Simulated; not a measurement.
Consider GaN in the wurtzite structure (space group P6_3mc, No. 186; a = 3.183 Å, c = 5.185 Å). Axes: x lies along a and z along c of the hexagonal cell.

The values are results of DFT with PBEsol, PAW potentials and a 420 eV plane-wave cutoff, without spin-orbit coupling, not measurements.

Now apply this change: the cell is compressed by 2.40 % along z with no lateral relaxation, atoms relaxed at fixed cell.

Question: Predict the stress tensor and what it implies for the stiffness.

Answer: Stress of the strained cell less that of the base (GPa, compression positive):
```
   2.52    0.00    0.00
   0.00    2.52    0.00
   0.00    0.00    9.46
```

Then −Δσ_ii/ε with ε = -0.0240 gives secant stiffness values (nonlinear terms included at this strain): C33 ≈ 394 GPa, C13 ≈ 105 GPa and C23 ≈ 105 GPa.

As a check, the harmonic strain energy −½ V₀ Δσ:ε is 8.1 meV/atom; the computed energy rise is 8.0 meV/atom.

No phonon test of stability was made.
